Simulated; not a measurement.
We look at the surface energy of the SnO2(110) slab, the mean of its two faces. Reaction: 4 SnO2 (rutile) → cell A.

Cell A: a slab of SnO2 (rutile, P4₂/mnm) cut along (110), 12 atoms, rectangular cell of 3.24 × 6.83 Å (22.1 Å²), symmetry Pmma within 0.02 Å, 6.4 Å thick under 16 Å of vacuum, in-plane vectors held at the crystal's; planes from bottom to top: (O | Sn2O2 | O) × 2; all atoms within 0.5 Å of the crystal's sites, in a cell too small to show a reconstruction; spin state with PBE: run without spin, k-point mesh 9×5×1.
```yaml
crystal:
  lattice:
    - [3.23799, 0.00000, 0.00000]
    - [0.00000, 6.82705, 0.00000]
    - [0.00000, 0.00000, 22.06283]
  atoms:
    - { symbol: Sn, position: [0.50000, 0.25000, 0.40722] }
    - { symbol: Sn, position: [0.00000, 0.75000, 0.43446] }
    - { symbol: O, position: [0.50000, 0.56380, 0.41741] }
    - { symbol: O, position: [0.50000, 0.93620, 0.41741] }
    - { symbol: O, position: [0.00000, 0.25000, 0.35427] }
    - { symbol: O, position: [0.00000, 0.25000, 0.47486] }
    - { symbol: Sn, position: [0.50000, 0.75000, 0.59278] }
    - { symbol: Sn, position: [0.00000, 0.25000, 0.56554] }
    - { symbol: O, position: [0.50000, 0.06380, 0.58259] }
    - { symbol: O, position: [0.50000, 0.43620, 0.58259] }
    - { symbol: O, position: [0.00000, 0.75000, 0.52514] }
    - { symbol: O, position: [0.00000, 0.75000, 0.64573] }
```

Reference: SnO2 (rutile, P4₂/mnm), 6 atoms in the cell, the relaxed perfect crystal repeated, atoms not moved again, k-point mesh 9×5×9 on the run's own vectors.

Plane-wave PAW calculations with the program, its PAW set soft_1, cutoff 420 eV. The structures are at rest with PBE, within the held lattices; other levels are single points on them. HSE06 runs on coarser k-point meshes, mended by the PBE difference between the two meshes. Neutral cells; Fermi-Dirac smearing of at most 0.05 eV in the solids, energies taken to zero width. The lattices are those relaxed with PBE, so at other levels the solids can be strained, which adds to the spread. A dispersion term (D3(BJ), or D4 for r2SCAN) was computed beside these levels and is taken off wherever the name lacks it. Space groups of crystals are read within 0.01 Å. Nuclei at rest; no vibrational terms. Cells are local rest points, mostly with their start's symmetry. The runs are scalar-relativistic, without spin-orbit coupling. Values are for these cell sizes.

Q: What is the computed value (PBE)?

A: 0.86 J/m², for 4 SnO2 (rutile) → cell A.

Q: What do the other levels give, and how wide is the spread?

A: 
```csv
Method,value (J/m²),less PBE
HSE06,1.09,0.23
```

The levels shown span 0.23 J/m², from PBE (0.86) to HSE06 (1.09).
